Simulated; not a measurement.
## LaGa2Ni (space group Cmmm, No. 65; non-magnetic; a cell from a computed database, its experimental status unchecked)

```cif
data_Ga8La4Ni4
_chemical_formula_sum 'La4 Ga8 Ni4'
_space_group_name_H-M_alt 'Cmmm'
_space_group_IT_number 65
_space_group_name_Hall '-C 2 2'
_cell_length_a 4.20386
_cell_length_b 17.43505
_cell_length_c 4.18717
_cell_angle_alpha 90.000
_cell_angle_beta 90.000
_cell_angle_gamma 90.000
loop_
_space_group_symop_operation_xyz
  'x, y, z'
  '-x, -y, -z'
  '-x, -y, z'
  'x, y, -z'
  'x, -y, -z'
  '-x, y, z'
  '-x, y, -z'
  'x, -y, z'
  'x+1/2, y+1/2, z'
  '-x+1/2, -y+1/2, -z'
  '-x+1/2, -y+1/2, z'
  'x+1/2, y+1/2, -z'
  'x+1/2, -y+1/2, -z'
  '-x+1/2, y+1/2, z'
  '-x+1/2, y+1/2, -z'
  'x+1/2, -y+1/2, z'
loop_
_atom_site_label
_atom_site_type_symbol
_atom_site_symmetry_multiplicity
_atom_site_Wyckoff_symbol
_atom_site_fract_x
_atom_site_fract_y
_atom_site_fract_z
_atom_site_occupancy
La1 La 4 i 0.00000 0.14084 0.00000 1
Ga1 Ga 2 b 0.00000 0.50000 0.00000 1
Ga2 Ga 2 d 0.50000 0.50000 0.50000 1
Ga3 Ga 4 j 0.50000 0.20906 0.50000 1
Ni1 Ni 4 j 0.50000 0.07171 0.50000 1
```
(The calculation used a cell of 8 atoms; values per cell refer to that cell.)

All numbers come from plane-wave PAW DFT at the PBEsol level (unnamed code 420 eV), without spin-orbit coupling. Settings: 11×11×11 k-points, 0.05 eV Fermi–Dirac smearing.

```json
{
  "volume_per_atom": "19.18 Å³",
  "density": "7.29 g/cm³",
  "band_gap": "zero",
  "total_energy": "-4863.807 eV/atom (σ→0; compares only within this code and set-up)"
}
```

Whether these cells are dynamically stable was not tested. Starting moments died away, wholly or in part, for the base; another magnetic solution may exist. All final runs are without spin polarisation.
